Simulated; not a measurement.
Registries of Hf-slab on WS2 (WS2 trigonal-prismatic (1H); layers strained to one cell); energies are over the lowest registry tried, which need not be among these:

A. parallel, no shift, started at 2.9 Å; facing Hf above W, in a hollow of the S layer
B. antiparallel, shifted by (1/3,2/3), started at 2.9 Å; facing Hf above the empty hollow, with neither W nor S below
C. parallel, shifted by (2/3,1/3), started at 2.9 Å; facing Hf above the empty hollow, with neither W nor S below
D. parallel, shifted by (1/3,2/3), started at 2.9 Å; facing Hf atop S
E. antiparallel, shifted by (2/3,1/3), started at 2.9 Å; facing Hf above W, in a hollow of the S layer

Methods: PBE+D3(BJ) (plane waves to 420 eV, PAW); PBE (plane waves to 420 eV, PAW); r2SCAN (plane waves to 500 eV, PAW). Geometries and values that name no level are of the first. No spin–orbit coupling; with elements this heavy it can move edges by tenths of an eV. A dipole correction is on.

Problem. Order them by energy over the lowest registry, lowest first.

Solution. A (0.0 meV/Å²), E (11.9 meV/Å²), D (57.7 meV/Å²), B (67.9 meV/Å²), C (72.4 meV/Å²)
